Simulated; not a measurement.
Functionals compared on OH on the 1x1 (110) surface of bcc Mo, one in a 2x2 cell, started at the site 'hollow Mo-Mo-Mo', in the program (plane waves, PAW). The structure was relaxed with PBE; the other rows are single points on it, each with its references at the same level. Cutoff 420 eV (500 eV for r2SCAN).

Slab: 18 atoms, 6.5 Å thick at the start under the adsorbate (thin: gaps and levels are the slab's own); k 6x6x1, smearing 0.1 eV, dipole-corrected; 8 atoms held, the rest relaxed; no symmetry held; no spin, no spin-orbit, no U, no dispersion correction. At the end it is bonded to 3 Mo. In PBE it is, or lies within 0.03 eV of, the lowest of the starts that converged. These notes are the PBE run's. Adsorption energies are against H2O(g) − ½ H2(g). A negative adsorption energy means that the adsorbate is more stable on the surface than in its reference.

```
functional  adsorption energy (eV)  work function of the top face (eV)  change of the work function (eV)   rough cost of the single point
----------  ----------------------  ----------------------------------  --------------------------------  -------------------------------
PBE                          -1.15                                3.12                             -1.47                                –
RPBE                           ___                                 ___                               ___  around 2.9 core-minutes (rough)
r2SCAN                       -1.43                                3.12                             -1.52    around 5 core-minutes (rough)
```

### Question
What belongs in the gaps?

### Answer

- RPBE, adsorption energy (eV): -0.90
- RPBE, work function of the top face (eV): 3.00
- RPBE, change of the work function (eV): -1.44

The program is a quantum-chemistry and plane-wave code.
